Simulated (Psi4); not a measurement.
Psi4 1.11, PBE0/cc-pvdz: COc1ccc(-c2sc(-c3ccccc3)c3c2OCCO3)cc1, 39 atoms. The geometry is a generated start, not checked to be a minimum at this level.

```
Quantity                                         Result
-----------------------  ------------------------------
task                                             energy
method                                             pbe0
basis                                           cc-pvdz
scf_type                                   df (default)
guess                    auto, which took SAD (default)
diis_max_vecs                              10 (default)
scf_initial_accelerator                 adiis (default)
e_convergence                           1e-06 (default)
d_convergence                           1e-06 (default)
dft_radial_points                          75 (default)
dft_spherical_points                      302 (default)
basis functions                                     406
grid points                                      803421
```

On 4 threads. Build: conda-forge: OpenMP (LLVM), MKL, Libint2. Each setting ran once; only counts and results are compared.

Values of memory tried: 8 GB, 4 GB, 2 GB, 1 GB, 0.5 GB, 0.3 GB.

### Question
Which of these memory settings still run, and by which path?

### Answer
It runs down to 0.3 GB, the lowest tried, with the same result. At 8 GB: SCF: fitted integrals in core. From 2 GB down: SCF: fitted integrals on disk.

```
memory                           path  peak memory
------  -----------------------------  -----------
8 GB    SCF: fitted integrals in core      4.9 GiB
4 GB    SCF: fitted integrals in core      3.9 GiB
2 GB    SCF: fitted integrals on disk      2.0 GiB
1 GB    SCF: fitted integrals on disk      1.3 GiB
0.5 GB  SCF: fitted integrals on disk     0.95 GiB
0.3 GB  SCF: fitted integrals on disk     0.82 GiB
```

Peak memory is the kernel's count for the largest process, libraries included and scratch files not. The peak passes the setting at 4 GB, 2 GB, 1 GB, 0.5 GB, 0.3 GB: it is no hard cap.
